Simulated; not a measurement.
We consider CsCl-type ScRu, described by PBE-D3(BJ) (plane waves, PAW).

Numerical settings: plane-wave cutoff 520 eV, 18×18×18 k mesh, Fermi–Dirac smearing 0.05 eV, no spin polarisation, scalar-relativistic PAW data made under PBE.

Computed at the level's own relaxed cell.

Estimate the equilibrium lattice constant a that the calculation returns.


equilibrium lattice constant a: 3.169 Å

Computed values are for the static lattice.

The program is a first-principles code.
